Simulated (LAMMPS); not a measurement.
System: a free-standing liquid film of Si, 896 atoms, at 1940 K.

Level of theory: classical MD, pair style meam/spline, file Si_2.meam.spline; code LAMMPS.

Q: Estimate the number density in the middle and the surface tension for this model.

A: number density in the middle: 0.0530 Å⁻³; surface tension: 0.49 ± 0.02 N/m.
